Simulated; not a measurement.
Take GaP in the zinc blende structure (space group F-43m, No. 216; a = 5.5064 Å) as the base. Axes: x, y, z lie along the cube axes.

Method: PBE, PAW, 420 eV (scalar-relativistic without spin-orbit coupling), earlier PAW set.

Before the change:

- Band gap = 1.58 eV
- Valence-band top at Γ = 0.00, 0.00, 0.00 eV
- Electron mass = 0.10 mₑ (at Γ)
- Shortest interatomic distance = 238.4 pm

Now apply this change: uniaxial strain ε_xx = −0.48 %, all other strain components held at zero; the atoms relax in the strained cell.

Question: How does this affect the band gap?

Answer: The band gap is still 1.58 eV.

Question: What happens to the stress?

Answer: The stress (xx, yy, zz, yz, xz, xy; compression positive) amounts to (0.61, 0.26, 0.26, 0.00, 0.00, 0.00) GPa.

Question: What does the calculation give for the valence-band top at Γ after the change?

Answer: The valence-band top at Γ (three highest levels, from the VBM) changes from 0.00, 0.00, 0.00 eV to 0.00, -0.03, -0.03 eV.

Question: What does the calculation give for the electron mass after the change?

Answer: The electron mass becomes 1.8 mₑ along k, 0.13 mₑ across (at L) (base: 0.10 mₑ (at Γ)).

Question: How does this affect the shortest interatomic distance?

Answer: The shortest interatomic distance falls by 0.38 pm (238.4 pm → 238.1 pm).

Effective masses come from finite differences of ±0.01 Å⁻¹. Along k means along the line from Γ to the band edge. Whether these cells are dynamically stable was not tested.
